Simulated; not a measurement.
# SnSe under a change: uniaxial strain ε_yy = +1.18 %

The parent structure is SnSe in the rock salt structure (space group Fm-3m, No. 225; a = 6.0604 Å). Axes: x, y, z lie along the cube axes.

It is then changed as follows: uniaxial strain ε_yy = +1.18 %, all other strain components held at zero; the atoms relax in the strained cell.

The values are results of PBE (PAW; 420 eV plane waves; spin-orbit coupling left out), earlier PAW set, not measurements. Settings: 9×9×9 k-points, 0.05 eV Fermi–Dirac smearing.

```csv
quantity,base,changed,shift
volume per atom,27.82 Å³,28.15 Å³,+0.33 Å³
space group,Fm-3m (No. 225),I4/mmm (No. 139),–
energy relative to the base (free energy F),0 meV/atom,+1.4 meV/atom,+1.4 meV/atom
"pressure (mean of the normal stresses, compression positive)",0.0 GPa,-0.5 GPa,-0.5 GPa
band gap (uncertain: the Fermi level lies in a band; the changed cell),zero,0.06 eV,–
"stress (xx, yy, zz, yz, xz, xy; compression positive) (rough)",–,"(-0.1, -1.3, -0.1, 0.0, 0.0, 0.0) GPa",–
```

Final structure:

```yaml
crystal:
  lattice:
    - [0.00000, 3.06597, 3.03021]
    - [3.03021, 0.00000, 3.03021]
    - [3.03021, 3.06597, 0.00000]
  atoms:
    - { symbol: Sn, position: [0.00000, 0.00000, 0.00000] }
    - { symbol: Se, position: [0.50000, 0.50000, 0.50000] }
```

Cost of the whole job for the changed cell (relaxation, final SCF and bands): very roughly 10 core-seconds.

Without a gap, meshes like the base's 9×9×9 leave anisotropic stresses uncertain by several tenths of a GPa, and small strain energies with them. No phonon test of stability was made. The final runs are not spin-polarised. Gaps under 0.05 eV, about the width of the smearing, are given as zero. A zero or small gap of SnSe can be the functional's error rather than a property of the material.
